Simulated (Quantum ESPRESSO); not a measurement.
Quantum ESPRESSO run on Cs3Sb (Imm2, 4 atoms in the cell): self-consistent single point.

Method of the run: LDA (PW92), PseudoDojo standard norm-conserving (LDA) pseudopotentials (plane waves; Quantum ESPRESSO).

The change in words: 1 x 1 x 1 supercell, one Cs atom moved by 0.02 angstrom along z of the reference cell. This run's Cartesian axes are rotated against the reference, so in its coordinates and forces that direction is the diagonal between -x and +y. Reference geometry:
```yaml
crystal:
  lattice:
    - [-4.59967, 0.00000, 4.59967]
    - [0.00000, 4.59967, 4.59967]
    - [-4.59967, 4.59967, 0.00000]
  atoms:
    - { symbol: Cs, position: [0.75000, 0.75000, 0.75000] }
    - { symbol: Cs, position: [0.25000, 0.25000, 0.25000] }
    - { symbol: Cs, position: [0.50000, 0.50000, 0.50000] }
    - { symbol: Sb, position: [0.00000, 0.00000, 0.00000] }
```

Reference input (self-consistent single point, DFT, LDA (PW92), plane waves, PseudoDojo standard norm-conserving (LDA) pseudopotentials): ecutwfc = 85 Ry; occupations = smearing; smearing = fermi-dirac; degauss = 0.00147 Ry; potentials = {Cs: Cs.upf, Sb: Sb.upf}; K_POINTS = automatic 2 2 2 0 0 0; conv_thr = 1e-10 Ry. This run's input differs from it in these lines:

```diff
@@ -9,4 +9,6 @@
 &system
-  ibrav = 2
-  celldm(1) = 17.3842180095
+  ibrav = 11
+  celldm(1) = 12.2924984401
+  celldm(2) = 1.000000000000
+  celldm(3) = 1.414213562373
   nat = 4
@@ -25,5 +27,5 @@
 ATOMIC_POSITIONS angstrom
-Cs   -6.8994990000    6.8994990000    6.8994990000
-Cs   -2.2998330000    2.2998330000    2.2998330000
-Cs   -4.5996660000    4.5996660000    4.5996660000
+Cs   -9.7715067338    0.0141416744    6.8994990000
+Cs   -3.2524550198    0.0000000000    2.2998330000
+Cs   -6.5049100396    0.0000000000    4.5996660000
 Sb    0.0000000000    0.0000000000    0.0000000000
```

The program printed (abridged):

```
     Self-consistent Calculation

     iteration #  1     ecut=    85.00 Ry     beta= 0.70

---- Real-time Memory Report at c_bands before calling an iterative solver
           177 MiB given to the printing process from OS
           151 MiB allocation reported by mallinfo(arena+hblkhd)
------------------

     Threshold (ethr) on eigenvalues was too large:
     Diagonalizing with lowered threshold

---- Real-time Memory Report at c_bands before calling an iterative solver
           206 MiB given to the printing process from OS
           171 MiB allocation reported by mallinfo(arena+hblkhd)
------------------

   [... lines left out ...]

---- Real-time Memory Report at c_bands before calling an iterative solver
           249 MiB given to the printing process from OS
           227 MiB allocation reported by mallinfo(arena+hblkhd)
------------------

     total energy              =    -322.15300030 Ry
     estimated scf accuracy    <          5.3E-10 Ry

     iteration # 13     ecut=    85.00 Ry     beta= 0.70

---- Real-time Memory Report at c_bands before calling an iterative solver
           249 MiB given to the printing process from OS
           227 MiB allocation reported by mallinfo(arena+hblkhd)
------------------
     End of self-consistent calculation

     the Fermi energy is     6.2775 ev

!    total energy              =    -322.15300030 Ry
     estimated scf accuracy    <          7.5E-12 Ry
     smearing contrib. (-TS)   =      -0.00000046 Ry
     internal energy E=F+TS    =    -322.15299984 Ry

     convergence has been achieved in  13 iterations

     Forces acting on atoms (cartesian axes, Ry/au):

     atom    1 type  1   force =     0.00054847   -0.00054847    0.00000000
     atom    2 type  1   force =    -0.00015416    0.00015416    0.00000000
     atom    3 type  1   force =    -0.00021223    0.00021223    0.00000000
     atom    4 type  2   force =    -0.00018208    0.00018208    0.00000000

     Total force =     0.000898     Total SCF correction =     0.000002

          total   stress  (Ry/bohr**3)                   (kbar)     P=      -13.04
  -0.00008862   0.00000002   0.00000039          -13.04        0.00        0.06
   0.00000002  -0.00008862   0.00000039            0.00      -13.04        0.06
   0.00000039   0.00000039  -0.00008861            0.06        0.06      -13.03

   JOB DONE.
```

The run converged in 13 iterations. Against the reference run the free energy hardly moves (within 1 meV/atom), the pressure stays at -1.30 GPa, the largest force goes from 0.000 to 0.020 eV/Å and the gap on the mesh moves little (0.430 to 0.429 eV).

The starting cell comes from a database of computed structures (which also holds hypothetical and non-ambient phases and stackings), without a prior relaxation at this level. Its lattice was rescaled by up to half a per cent. For this run, on top of that: 1 x 1 x 1 supercell, one Cs atom moved by 0.02 angstrom along z of the reference cell. Spin-orbit coupling is off.

Cost on one core of a shared machine: roughly 60 s.
